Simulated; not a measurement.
The parent structure is HfN in the rock salt structure (space group Fm-3m, No. 225; a = 4.548 Å; relaxed with 0.1 eV smearing). Axes: x, y, z lie along the cube axes.

Computed with PBE, no spin-orbit coupling.

It is then changed as follows: tensor shear ε_xy = +0.57 % (engineering shear γ = 0.0114); the atoms relax in the strained cell.

Q: How does this affect the stress and energy relative to the base?

A: The stress (xx, yy, zz, yz, xz, xy; compression positive) comes out as (0.0, 0.0, 0.0, 0.0, 0.0, -1.3) GPa; the energy increases by 0.6 meV/atom.

No phonon test of stability was made. The final runs are not spin-polarised. An odd electron count without spin: HfN.
